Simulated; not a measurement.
Unnamed-code run on Hf2Hg (I4/mmm, 3 atoms in the cell): self-consistent single point.

Method: LDA (PW92), PAW files made with PBE (plane waves; the unnamed code).

```xyz
3
Lattice="-1.6511 1.6511 5.7528 1.6511 -1.6511 5.7528 1.6511 1.6511 -5.7528" Properties=species:S:1:pos:R:3 pbc="T T T"
Hf     0.0000     0.0000     7.6597
Hf     0.0000     0.0000     3.8460
Hg     0.0000     0.0000     0.0000
```

Reference input (self-consistent single point, DFT, LDA (PW92), plane waves, PAW files made with PBE): kpoints.mp_grid.grid = 10 10 10; hamiltonian.xc = lda; hamiltonian.pseudopotentials = {kind: paw} (the program's default PAW files); scf.occupations.method = gaussian; scf.occupations.width = 0.05 eV. This run's input differs from it in these lines:

Unnamed-code input:
```diff
@@ -10,3 +10,3 @@
 kpoints:
-  mp_grid: { grid: [10, 10, 10] }
+  mp_grid: { grid: [8, 8, 8] }
 hamiltonian:
```

Log, with long lists cut:

```
SCF iter   1: F=—  HF=-44493.128567 eV  |F-HF|=—  |Δ(HF+E_count)|=         —  Δρ=2.65e-1  dr2=1.33e2  ethr=3.10e-3  ⟨swp⟩=5.4  Hψ=8521  notcnv=0  defer=1
all-band conjugate gradients solve this SCF's bands
preconditioner: auto → Kerker (q_TF=auto, 2.792 Å⁻¹)
SCF iter   2: F=—  HF=-44487.187765 eV  |F-HF|=—  |Δ(HF+E_count)|=    5.94e0  Δρ=1.52e-1  dr2=5.07e1  ethr=3.10e-3  ⟨swp⟩=2.3  Hψ=3898  notcnv=0  defer=124
   [... lines left out ...]
SCF iter   9: F=—  HF=-44479.639696 eV  |F-HF|=—  |Δ(HF+E_count)|=   1.94e-5  Δρ=3.51e-4  dr2=1.76e-4  ethr=2.49e-7  ⟨swp⟩=2.1  Hψ=4381  notcnv=0  defer=166
SCF iter  10: F=—  HF=-44479.639645 eV  |F-HF|=—  |Δ(HF+E_count)|=   5.16e-5  Δρ=4.59e-5  dr2=1.81e-6  ethr=2.45e-7  ⟨swp⟩=2.0  Hψ=3006  notcnv=0  defer=166
SCF iter  11: F=—  HF=-44479.639670 eV  |F-HF|=—  |Δ(HF+E_count)|=   2.55e-5  Δρ=1.69e-5  dr2=1.96e-7  ethr=2.51e-9  ⟨swp⟩=2.5  Hψ=4673  notcnv=0  defer=166
SCF iter  12: F=-44479.639670 eV  HF=-44479.639670 eV  |F-HF|=6.46e-8  |Δ(HF+E_count)|=   6.61e-8  Δρ=1.05e-5  dr2=6.38e-8  ethr=1.39e-10  ⟨swp⟩=13.6  Hψ=14944  notcnv=0
SCF 1 converged in 12 iterations: F = -44479.639670 eV  dr2 = 6.38e-8
Free energy (F): -44479.639670 eV
Internal energy: -44479.635475 eV  (E = F + TS)
E sigma→0 (E₀):  -44479.637573 eV
Entropy (-TS):   -0.004195 eV (-1.398 meV/atom)
Fermi energy:    18.658263 eV
--- Forces (eV/Å), atoms counted from 1 ---
  atom   1  Hf     0.00000000     0.00000000    -0.05110435
  atom   2  Hf    -0.00000000     0.00000000     0.05110435
  atom   3  Hg     0.00000000     0.00000000     0.00000000
--- Stress (GPa, compression-positive) ---
       -3.565917       0.000000       0.000000
        0.000000      -3.565917       0.000000
        0.000000      -0.000000      -3.210696
  P = ⅓ Tr σ = -3.4475 GPa (-34.475 kbar)
  The stress holds the Pulay correction. Without it, at fixed plane waves, as pw.x and ABINIT print it: P = -3.4869 GPa
```

The run converged in 12 iterations. Against the reference run the free energy is nearly the same (within 1 meV/atom), the pressure goes from -3.34 to -3.45 GPa and the largest force goes from 0.009 to 0.051 eV/Å.

The starting cell comes from a database of computed structures (which also holds hypothetical and non-ambient phases and stackings), without a prior relaxation at this level. Its lattice was rescaled by a random factor within 2.5 % of one. With a pressure of about -3 GPa the cell is away from its equilibrium volume at this level. The unnamed code's pressure includes its estimate of the finite-basis (Pulay) stress.
